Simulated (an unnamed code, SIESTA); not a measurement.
An unnamed-code input for a self-consistent single point of HfB₂ (P6/mmm, 3 atoms in the cell) (DFT, PBEsol, plane waves, PAW files made with PBE):

Unnamed-code input:
```yaml
# HfB2
crystal:
  lattice:
    - [3.13268000, 0.00000000, 0.00000000]
    - [-1.56634000, 2.71298000, 0.00000000]
    - [0.00000000, 0.00000000, 3.47921000]
  atoms:
    - { symbol: Hf, position_ang: [0.00000000, 0.00000000, 0.00000000] }
    - { symbol: B, position_ang: [-0.00000157, 1.80865424, 1.73960500] }
    - { symbol: B, position_ang: [1.56634157, 0.90432576, 1.73960500] }
kpoints:
  mp_grid: { grid: [8, 8, 7] }
hamiltonian:
  xc: pbesol
  pseudopotentials: { paw: { folder: ./paw }, kind: paw }
scf:
  occupations: { method: fermi_dirac, width: 0.05 eV }
output:
  forces: true
  eigenvalues: true
  stress: true
```

Task: Give the SIESTA input for the same structure, mesh, smearing and functional.

Result: One input that does it (others would too):

```
# files in the folder: Hf.psml B.psml (PseudoDojo PBEsol standard)
SystemName  HfB2
SystemLabel HfB2

NumberOfAtoms                3
NumberOfSpecies              2
%block ChemicalSpeciesLabel
  1 72 Hf
  2 5 B
%endblock ChemicalSpeciesLabel
LatticeConstant              3.132680 Ang
%block LatticeVectors
     1.000000000    0.000000000    0.000000000
    -0.500000000    0.866025256    0.000000000
     0.000000000    0.000000000    1.110617746
%endblock LatticeVectors
AtomicCoordinatesFormat      Ang
%block AtomicCoordinatesAndAtomicSpecies
     0.000000000    0.000000000    0.000000000  1
    -0.000001566    1.808654238    1.739605000  2
     1.566341566    0.904325762    1.739605000  2
%endblock AtomicCoordinatesAndAtomicSpecies

XC.functional                GGA
XC.authors                   PBEsol
PAO.BasisSize                DZP
PAO.EnergyShift              0.01 Ry
MeshCutoff                   300 Ry
%block kgrid.MonkhorstPack
    8   0   0  0.0
    0   8   0  0.0
    0   0   7  0.0
%endblock kgrid.MonkhorstPack
OccupationFunction           FD
ElectronicTemperature        50.0 meV

MaxSCFIterations             150
SCF.Mixer.Method             Pulay
SCF.Mixer.Weight             0.1
SCF.Mixer.History            6
SCF.DM.Tolerance             1.0E-05
Diag.ParallelOverK           true
WriteForces                  true
```

Basis settings and potentials, where a program has them, do not carry over. This input uses DFT, GGA PBEsol, numerical atomic orbitals DZP, PseudoDojo PBEsol standard norm-conserving potentials (rewritten from UPF to PSML). Both were run: pressure -3.24 GPa in the unnamed code and -3.74 in SIESTA. The unnamed code's pressure is the one without its finite-basis correction.

On the unnamed code: the starting cell comes from a database of computed structures (which also holds hypothetical and non-ambient phases and stackings), without a prior relaxation at this level. With a pressure of about -3 GPa the cell is away from its equilibrium volume at this level.

On SIESTA: the starting cell comes from a database of computed structures (which also holds hypothetical and non-ambient phases and stackings), without a prior relaxation at this level. Values carry the incompleteness of an atom-centred basis. With a pressure of about -4 GPa the cell is away from its equilibrium volume at this level.
